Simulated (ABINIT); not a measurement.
Input and output of a self-consistent single point for BaP2Os2 (I4/mmm, 5 atoms in the cell) (ABINIT)

Method: PBEsol, norm-conserving pseudopotentials (PseudoDojo nc-sr-04 PBEsol standard) (plane waves; ABINIT).

Input as run:

```
# Ba(POs)2, PseudoDojo nc-sr-04 PBEsol standard
pp_dirpath "./"
pseudos "Ba.upf, P.upf, Os.upf"
acell 12.8483516958 12.8483516958 12.8483516958
rprim
        -0.2985017808    0.2985017808    0.9065281980
         0.2985017808   -0.2985017808    0.9065281980
         0.2985017808    0.2985017808   -0.9065281980
natom 5
ntypat 3
znucl 56 15 76
typat 1 2 2 3 3
xred
         0.0000000000    0.0000000000    0.0000000000
         0.6570800000    0.6570800000    0.0000000000
         0.3429200000    0.3429200000    0.0000000000
         0.2500000000    0.7500000000    0.5000000000
         0.7500000000    0.2500000000    0.5000000000
ecut 37 Ha
ixc -116133
occopt 3
tsmear 0.00183747
nband 34
kptopt 1
ngkpt 7 7 7
nshiftk 1
shiftk 0 0 0
nstep 100
toldfe 1.0e-09
prtwf 0
prtden 0
```

Output, abridged:

```
 Symmetries : space group I4/m m m (#139); Bravais tI (body-center tetrag.)

 -outvars: echo values of preprocessed input variables --------
            acell      1.2848351696E+01  1.2848351696E+01  1.2848351696E+01 Bohr
             ecut      3.70000000E+01 Hartree
              ixc     -116133
         kptrlatt        7    0    0      0    7    0      0    0    7
          kptrlen      5.36935821E+01
            natom           5
            nband          34
            ngfft          72      72      72
             nkpt          40
            nstep         100
             nsym          16
           ntypat           3
           occopt           3
            rprim     -2.9850178080E-01  2.9850178080E-01  9.0652819800E-01
                       2.9850178080E-01 -2.9850178080E-01  9.0652819800E-01
                       2.9850178080E-01  2.9850178080E-01 -9.0652819800E-01
          spgroup         139
           toldfe      1.00000000E-09 Hartree
           tsmear      1.83747000E-03 Hartree
            typat      1  2  2  3  3
             xred      0.0000000000E+00  0.0000000000E+00  0.0000000000E+00
                       6.5708000000E-01  6.5708000000E-01  0.0000000000E+00
                       3.4292000000E-01  3.4292000000E-01  0.0000000000E+00
                       2.5000000000E-01  7.5000000000E-01  5.0000000000E-01
                       7.5000000000E-01  2.5000000000E-01  5.0000000000E-01
            znucl       56.00000   15.00000   76.00000

== DATASET  1 ==================================================================

 Real(R)+Recip(G) space primitive vectors, cartesian coordinates (Bohr,Bohr^-1):
 R(1)= -3.8352559  3.8352559 11.6473931  G(1)=  0.0000000  0.1303694  0.0429281
 R(2)=  3.8352559 -3.8352559 11.6473931  G(2)=  0.1303694  0.0000000  0.0429281
 R(3)=  3.8352559  3.8352559-11.6473931  G(3)=  0.1303694  0.1303694  0.0000000
 Unit cell volume ucvol=  6.8529476E+02 bohr^3
 Angles (23,13,12)=  1.45264722E+02  1.45264722E+02  4.99402028E+01 degrees

 getcut: wavevector=  0.0000  0.0000  0.0000  ngfft=  72  72  72
         ecut(hartree)=     37.000   => boxcut(ratio)=   2.04746

12 -116133 3 -1 1938                          pspcod,pspxc,lmax,lloc,mmax
     nproj     2     2     2     2

12 -116133 2 -1 1298                          pspcod,pspxc,lmax,lloc,mmax
     nproj     2     2     2     0

12 -116133 3 -1 1328                          pspcod,pspxc,lmax,lloc,mmax
     nproj     2     2     2     2

   4.65000743E+03                                ecore*ucvol(ha*bohr**3)

_setup2: Arith. and geom. avg. npw (full set) are    7366.539    7366.521

--- !BeginCycle
solver: {iscf: 7, nstep: 100, nline: 4, wfoptalg: 0, }
tolerances: {toldfe: 1.00E-09, }
...

     iter   Etot(hartree)      deltaE(h)  residm     vres2
 ETOT  1  -244.08441887725    -2.441E+02 9.487E-02 5.576E+02
 ETOT  2  -244.26427556157    -1.799E-01 1.515E-02 1.328E+03
 ETOT  3  -244.30039181561    -3.612E-02 5.258E-03 1.325E+02
 ETOT  4  -244.30292416638    -2.532E-03 2.611E-03 4.651E-01
 ETOT  5  -244.30298144615    -5.728E-05 2.365E-03 2.599E-01
 ETOT  6  -244.30299387177    -1.243E-05 1.709E-03 7.357E-03
   [... 2 lines left out ...]
 ETOT  9  -244.30299613420    -7.338E-08 5.470E-04 3.381E-06
 ETOT 10  -244.30299614569    -1.149E-08 3.515E-04 1.461E-05
 ETOT 11  -244.30299614912    -3.437E-09 3.518E-04 3.047E-08
 ETOT 12  -244.30299614962    -4.977E-10 2.398E-04 8.139E-07
 ETOT 13  -244.30299614975    -1.285E-10 5.471E-04 6.930E-08

 At SCF step   13, etot is converged :
  for the second time, diff in etot=  1.285E-10 < toldfe=  1.000E-09

 Cartesian components of stress tensor (hartree/bohr^3)
  sigma(1 1)=  1.01963131E-04  sigma(3 2)=  0.00000000E+00
  sigma(2 2)=  1.01963131E-04  sigma(3 1)=  0.00000000E+00
  sigma(3 3)=  1.07693450E-04  sigma(2 1)=  0.00000000E+00

 ----iterations are completed or convergence reached----

 reduced coordinates (array xred) for    5 atoms
       0.000000000000      0.000000000000      0.000000000000
       0.657080000000      0.657080000000      0.000000000000
       0.342920000000      0.342920000000      0.000000000000
       0.250000000000      0.750000000000      0.500000000000
       0.750000000000      0.250000000000      0.500000000000
 cartesian forces (eV/Angstrom) at end:
    1     -0.00000000000000    -0.00000000000000    -0.00000000000000
    2     -0.00000000000000    -0.00000000000000    -0.16597549031688
    3     -0.00000000000000     0.00000000000000     0.16597549031688
    4      0.00000000000000     0.00000000000000     0.00000000000000
    5      0.00000000000000     0.00000000000000     0.00000000000000
 frms,max,avg= 6.0605680E-02 1.6597549E-01   0.000E+00  0.000E+00  0.000E+00 e/A
 length scales= 12.848351695800 12.848351695800 12.848351695800 bohr
              =  6.799054885366  6.799054885366  6.799054885366 angstroms
 Fermi (or HOMO) energy (hartree) =   0.37689   Average Vxc (hartree)=  -0.41739
 Eigenvalues (hartree) for nkpt=  40  k points:
 kpt#   1, nband= 34, wtk=  0.00292, kpt=  0.0000  0.0000  0.0000 (reduced coord)
  -2.77975   -2.77859   -1.29728   -1.29728   -1.28610   -1.28610   -1.28329   -1.28058
  -0.65235   -0.11617   -0.10341   -0.10148   -0.10148   -0.03709    0.15013    0.17828
   0.17828    0.19268    0.19385    0.24159    0.24159    0.31919    0.33364    0.37251
   0.37940    0.37940    0.39516    0.45469    0.45863    0.48933    0.50954    0.50954
   0.53273    0.56311
      occupation numbers for kpt#   1
   2.00000    2.00000    2.00000    2.00000    2.00000    2.00000    2.00000    2.00000
   2.00000    2.00000    2.00000    2.00000    2.00000    2.00000    2.00000    2.00000
   2.00000    2.00000    2.00000    2.00000    2.00000    2.00000    2.00000    1.83108
   0.40627    0.40627    0.00010    0.00000    0.00000    0.00000    0.00000    0.00000
   0.00000    0.00000
 prteigrs : prtvol=0 or 1, do not print more k-points.

--- !EnergyTerms
comment             : Components of total free energy in Hartree
kinetic             :  6.80925737026140E+01
hartree             :  6.93686108117727E+01
xc                  : -5.18837224560973E+01
Ewald energy        : -1.45440711742469E+02
psp_core            :  6.78541222698158E+00
local_psp           : -2.08151430751576E+02
non_local_psp       :  1.69267613820581E+01
internal            : -2.44302506826716E+02
'-kT*entropy'       : -4.89323035064756E-04
total_energy        : -2.44302996149751E+02
total_energy_eV     : -6.64782260637898E+03
band_energy         : -2.27203982914949E+01
...

-Cartesian components of stress tensor (GPa)         [Pressure= -3.0561E+00 GPa]
- sigma(1 1)=  2.99985838E+00  sigma(3 2)=  0.00000000E+00
- sigma(2 2)=  2.99985838E+00  sigma(3 1)=  0.00000000E+00
- sigma(3 3)=  3.16845015E+00  sigma(2 1)=  0.00000000E+00

 Calculation completed.
```

The run converged in 13 iterations.

The starting cell comes from a database of computed structures (which also holds hypothetical and non-ambient phases and stackings), without a prior relaxation at this level. Spin polarisation is off. With a pressure of about -3 GPa the cell is away from its equilibrium volume at this level.

Cost on one core of a shared machine: roughly 10 min.
